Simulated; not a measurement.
ZnS: strain along the normal

ZnS (zinc blende, F-43m, 20.162 Å³/atom at rest) under an equal strain ε in the (001) plane with the normal axis free, as in a coherent film. PBE in a plane-wave DFT program (PAW, default set), 420 eV, 10×10×10 Γ-centred mesh, Fermi-Dirac smearing 0.05 eV; ions are relaxed within the symmetry of each cell.

Here s stands for strain and y for normal strain.

| strain (%) | normal strain (%) |
|---|---|
| -1.50 | 1.71 |
| -1.00 | 1.15 |
| -0.50 | 0.58 |
| 0.00 | 0.00 |
| 0.50 | -0.57 |
| 1.00 | -1.15 |
| 1.50 | -1.74 |
| 3.00 | ? |

The 7 complete rows are fitted with a straight line, y against s. Means: s 0, y -0.003. About the means, the sum of products is -8.0500 and the sum of squares of s is 7.0000; the slope is their ratio. Least squares gives y = -0.003 - 1.1500·s. Residuals (row less fit): -0.012, 0.003, 0.008, 0.003, 0.008, 0.003, -0.012; standard error 0.009 (degrees of freedom: 5). The slope, -1.15 ± 0.00, is the elastic response of the normal axis, −2C12/C11 for this plane.

Task: Predict the withheld y at s = 3.00 from the fit, and compare with the calculation.

Result: y = -0.003 - 1.1500 × 3.0 = -3.453%. The calculation gives -3.52%, 0.067% below the prediction (1.3 % of the range of y in the table). The row lies outside the fitted rows, so this is an extrapolation. From the scatter of the fitted rows alone, a prediction at this place has a standard error of 0.015%, so the miss is 4.5 times that.

One order more, fitted to all 13 runs of the series, follows each within 0.01, so the miss is the next term of a smooth law. Rows are the converged runs of the series near zero and its far end; series whose fitted rows scatter by over a few per cent of the range, as at a crossing or softening among them, aren't shown in this form. Most that stay on the fit to the last digits aren't either.
